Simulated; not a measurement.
Response to strain in Cs

Start from Cs in the bcc (W type) structure (space group Im-3m, No. 229; a = 6.007 Å; relaxed with 0.1 eV smearing). Axes: x, y, z lie along the cube axes.

Strains are applied to the cell and any free atomic positions relax.

The values are results of PBEsol (plane waves to 420 eV, PAW, without spin-orbit coupling), not measurements.

Notes on the quantities. energy relative to the base: free energy F.

```tsv
case	energy relative to the base	volume per atom
base	0 meV/atom	108.39 Å³
tensor shear ε_xy = +2.00 %	+0.9 meV/atom	108.34 Å³
tensor shear ε_xy = +0.57 %	+0.1 meV/atom	108.38 Å³
tensor shear ε_xy = +0.29 %	0.0 meV/atom	108.39 Å³
tensor shear ε_xy = +1.43 %	?	108.37 Å³
tensor shear ε_xy = +0.86 %	+0.2 meV/atom	108.38 Å³
tensor shear ε_xy = +1.71 %	+0.6 meV/atom	108.36 Å³
tensor shear ε_xy = +1.14 %	+0.3 meV/atom	108.37 Å³
```

Problem. What belongs in the blanks?

Solution. 
- tensor shear ε_xy = +1.43 %, energy relative to the base: +0.5 meV/atom

Whether these cells are dynamically stable was not tested. All final runs are without spin polarisation.

The program is a first-principles code.
